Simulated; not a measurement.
Subject: the reaction energy. Reaction: Si (diamond) + Al (fcc) + Ca (fcc) + 3/2 N2 (gas) → CaAlSiN3 (Pca2₁). Negative: the products are lower in energy.

CaAlSiN3 (Pca2₁), 24 atoms in the cell, the relaxed perfect crystal repeated, atoms not moved again; this is a structure built by hand that this text hasn't matched to a measured one, k-point mesh 5×3×6 on the run's own vectors.

Si (diamond, Fd-3m), 2 atoms in the cell, k-point mesh 10×10×10 on the run's own vectors. Conventional cell: a = b = c = 5.470 Å, α = β = γ = 90.00°.

Al (fcc, Fm-3m), 1 atom in the cell, k-point mesh 26×26×26 on the run's own vectors. Conventional cell: a = b = c = 4.0416 Å, α = β = γ = 90.00°.

Ca (fcc, Fm-3m), 1 atom in the cell, k-point mesh 18×18×18 on the run's own vectors. Conventional cell: a = 5.5264 Å, b = 5.5264 Å, c = 5.5264 Å, α = 90.00°, β = 90.00°, γ = 90.00°.

An isolated N2 molecule (singlet) in a box of 11 × 11 × 13 Å.

All numbers come from an electronic-structure code, plane waves with PAW, the program's default PAW set, cutoff 420 eV, 500 eV for r2SCAN. The structures are at rest with PBE; other levels are single points on them. HSE06 runs on coarser k-point meshes, mended by the PBE difference between the two meshes. Some cells are metallic or hold partly filled levels, where a hybrid on a coarse mesh is less sure. Neutral cells; Fermi-Dirac smearing of at most 0.10 eV in the solids, energies taken to zero width. The lattices are those relaxed with PBE, so at other levels the solids can be strained, which adds to the spread. A dispersion term (D3(BJ), or D4 for r2SCAN) was computed beside these levels and is taken off wherever the name lacks it. Static lattices, no vibrational contributions. Cells are local rest points, mostly with their start's symmetry.

Problem. Predict the value from r2SCAN.

Solution. -8.52 eV, for Si (diamond) + Al (fcc) + Ca (fcc) + 3/2 N2 (gas) → CaAlSiN3 (Pca2₁).

Problem. How does the value move with the functional?

Solution. 
```
Functional  value (eV)  less r2SCAN
----------  ----------  -----------
HSE06            -7.70         0.82
```

The levels shown span 0.82 eV, from r2SCAN (-8.52) to HSE06 (-7.70).
